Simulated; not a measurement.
Base system: SnS₂ in the CdI2 type structure (space group P-3m1, No. 164; a = 3.626 Å, c = 5.573 Å; layered, stacked along the Cartesian z axis).

It is then changed as follows: a free-standing slab of 3 layers (9 atoms, 3 a layer) is cut normal to the stacking axis, with 15 Å of vacuum and the in-plane cell relaxed.

Levels (PAW): PBEsol-D3(BJ) (420 eV, no SOC); r2SCAN (500 eV, no spin-orbit coupling).

The geometry is relaxed with PBEsol-D3(BJ).

| Quantity | Value |
|---|---|
| PBEsol-D3(BJ) lowest conduction level above the VBM at special points | M 1.32 eV; K 1.81 eV; Γ 1.99 eV |
| PBEsol-D3(BJ) smallest direct gap | 1.65 eV |
| PBEsol-D3(BJ) width of the top valence band | 0.54 eV |

### Question
What does r2SCAN give at this geometry for the lowest conduction level above the VBM at special points, smallest direct gap and width of the top valence band?

### Answer
The lowest conduction level above the VBM at special points becomes M 1.73 eV; K 2.21 eV; Γ 2.56 eV (PBEsol-D3(BJ): M 1.32 eV; K 1.81 eV; Γ 1.99 eV); the smallest direct gap increases by 0.42 eV (1.65 eV → 2.07 eV); the width of the top valence band is nearly the same (0.54 eV against 0.53 eV).

Single points use the geometry relaxed with PBEsol-D3(BJ). No phonon test of stability was made.
